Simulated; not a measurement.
**Pb with two functionals**

The parent structure is Pb in the fcc (Cu type) structure (space group Fm-3m, No. 225; a = 5.034 Å).

(Cell as relaxed with PBE.)

Levels (PAW, earlier PAW set): PBE (420 eV, spin-orbit coupling left out); r2SCAN (500 eV, no spin-orbit coupling).

Each level relaxes its own structure.

```
quantity                  PBE    r2SCAN
-------------------  --------  --------
volume per atom      31.89 Å³  31.09 Å³
lattice parameter a   5.034 Å   4.991 Å
band gap                 zero      zero
```

PBE's volume per atom lies 0.808 Å³ above r2SCAN's (2.6 %); PBE's lattice parameter a lies 0.043 Å above r2SCAN's (0.9 %); the two agree on the band gap. Neither level is exact; r2SCAN is the comparison here, not a measurement.

Whether these cells are dynamically stable was not tested.
